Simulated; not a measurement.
Start of a relaxation of WS2 on BP-ML (WS2 trigonal-prismatic (1H); BP-ML is planar boron phosphide; with B/P of the lower layer towards S of the upper; BP-ML a predicted or substrate-bound sheet, here free; layers strained to one cell):

```yaml
crystal:
  lattice:
    - [3.20577, 0.00000, 0.00000]
    - [-1.60289, 2.77628, 0.00000]
    - [0.00000, 0.00000, 24.49000]
  atoms:
    - { symbol: B, position: [0.33333, 0.66667, 0.36750] }
    - { symbol: P, position: [0.66667, 0.33333, 0.36750] }
    - { symbol: S, position: [0.33333, 0.66667, 0.50429] }
    - { symbol: W, position: [0.66667, 0.33333, 0.56840] }
    - { symbol: S, position: [0.33333, 0.66667, 0.63250] }
```

All values below come from PBE (plane waves to 420 eV, PAW). No spin–orbit coupling. Its k-point mesh 12×12×1, Fermi–Dirac width 0.01 eV. A dipole correction is on.

Without a dispersion term the force test is met over a range of spacings. Held fixed: the whole cell; free forces relaxed under 0.012 eV/Å.

Q: What does it relax into, and how much energy is released?

A: The energy falls by 0.052 eV, and the end has space group P3m1, which the start had and the run cannot lower; the largest move of an atom within the cell is 0.650 Å (B1).

```yaml
crystal:
  lattice:
    - [3.20577, 0.00000, 0.00000]
    - [-1.60289, 2.77628, 0.00000]
    - [0.00000, 0.00000, 24.49000]
  atoms:
    - { symbol: B, position: [0.33333, 0.66667, 0.34095] }
    - { symbol: P, position: [0.66667, 0.33333, 0.34098] }
    - { symbol: S, position: [0.33333, 0.66667, 0.52219] }
    - { symbol: W, position: [0.66667, 0.33333, 0.58608] }
    - { symbol: S, position: [0.33333, 0.66667, 0.64998] }
```
